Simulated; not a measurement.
B: isotropic strain −0.91 %

Start from B in a hypothetical cell, not boron's stable form of B₁₂ icosahedra (space group Cmce, No. 64; a = 2.925 Å, b = 5.306 Å, c = 3.249 Å).

Now apply this change: an isotropic linear strain of −0.91 %, atoms relaxed at fixed cell.

Computed with PBEsol/PAW, no spin-orbit coupling. Settings: 13×13×10 k-points, 0.05 eV Fermi–Dirac smearing.

```tsv
quantity	base	changed	shift
volume per atom	6.30 Å³	6.13 Å³	-0.17 Å³
space group	Cmce (No. 64)	Cmce (No. 64)	–
shortest interatomic distance	1.758 Å	1.743 Å	-0.015 Å
energy relative to the base (free energy F)	0 meV/atom	+4.0 meV/atom	+4.0 meV/atom
pressure	0.0 GPa	7.8 GPa	+7.8 GPa
band gap	zero	zero	–
```

Final structure:

```yaml
crystal:
  lattice:
    - [1.44937, -2.62902, 0.00000]
    - [1.44937, 2.62902, 0.00000]
    - [0.00000, 0.00000, 3.21938]
  atoms:
    - { symbol: B, position: [0.34363, 0.65637, 0.58973] }
    - { symbol: B, position: [0.65637, 0.34363, 0.41027] }
    - { symbol: B, position: [0.84363, 0.15637, 0.91027] }
    - { symbol: B, position: [0.15637, 0.84363, 0.08973] }
```

Relaxations can't break the symmetry they start with, and stability was not tested.
